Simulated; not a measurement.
## SnSe, response to strain

The reference is SnSe in the GeS type structure (space group Pnma, No. 62; a = 11.5358 Å, b = 4.1209 Å, c = 4.5782 Å; layered, stacked along the Cartesian x axis). Axes: x, y, z lie along a, b, c of the conventional cell.

Strains are applied to the cell and any free atomic positions relax; under biaxial strain the out-of-plane vector relaxes too.

All numbers come from plane-wave PAW DFT at the r2SCAN+rVV10 level (unnamed code 500 eV), no SOC.

Notes on the quantities. pressure: mean of the normal stresses, compression positive.

```json
[
 {"case": "base", "smallest direct gap": "1.18 eV", "band gap": "0.89 eV", "volume per atom": "27.20 Å³", "gap character": "indirect, k = (0, 0, 0.429) in the run's primitive reciprocal basis → Y–Γ (33 % along)", "pressure": "0.00 GPa"},
 {"case": "biaxial strain −0.25 %, plane normal [001], relaxed out of plane", "smallest direct gap": "1.19 eV", "band gap": "0.87 eV", "volume per atom": "27.15 Å³", "gap character": "indirect, Γ–Z (60 % along) → Y–Γ (33 % along)", "pressure": "0.08 GPa"},
 {"case": "biaxial strain +1.05 %, plane normal [001], relaxed out of plane", "smallest direct gap": "1.16 eV", "band gap": "0.94 eV", "volume per atom": "27.38 Å³", "gap character": "indirect, k = (0, 0, 0.429) in the run's primitive reciprocal basis → Y–Γ (33 % along)", "pressure": "-0.30 GPa"},
 {"case": "biaxial strain +4.24 %, plane normal [001], relaxed out of plane", "smallest direct gap": "1.17 eV", "band gap": "0.89 eV", "volume per atom": "28.11 Å³", "gap character": "indirect, Y–Γ (33 % along) → Γ", "pressure": "-1.08 GPa"},
 {"case": "isotropic strain −5.52 %", "smallest direct gap": "–", "band gap": "zero", "volume per atom": "22.94 Å³", "gap character": "–", "pressure": "8.9 GPa"},
 {"case": "isotropic strain −0.92 %", "smallest direct gap": "[?]", "band gap": "[?]", "volume per atom": "26.46 Å³", "gap character": "indirect, k = (0, 0, 0.429) in the run's primitive reciprocal basis → Y–Γ (33 % along)", "pressure": "[?]"},
 {"case": "uniaxial strain ε_zz = −5.07 %", "smallest direct gap": "0.90 eV", "band gap": "0.49 eV", "volume per atom": "25.83 Å³", "gap character": "indirect, k = (0, 0, 0.429) in the run's primitive reciprocal basis → Γ", "pressure": "1.69 GPa"}
]
```

Question: Some entries are withheld; estimate them.

Answer: 
- isotropic strain −0.92 %, smallest direct gap: 1.10 eV
- isotropic strain −0.92 %, band gap: 0.74 eV
- isotropic strain −0.92 %, pressure: 0.96 GPa

The mesh was chosen for an insulator and is coarse for the gapless case. Stability against distortions was not tested. The final runs are not spin-polarised. A zero or small gap of SnSe under isotropic strain −5.52 % can be the functional's error rather than a property of the material.
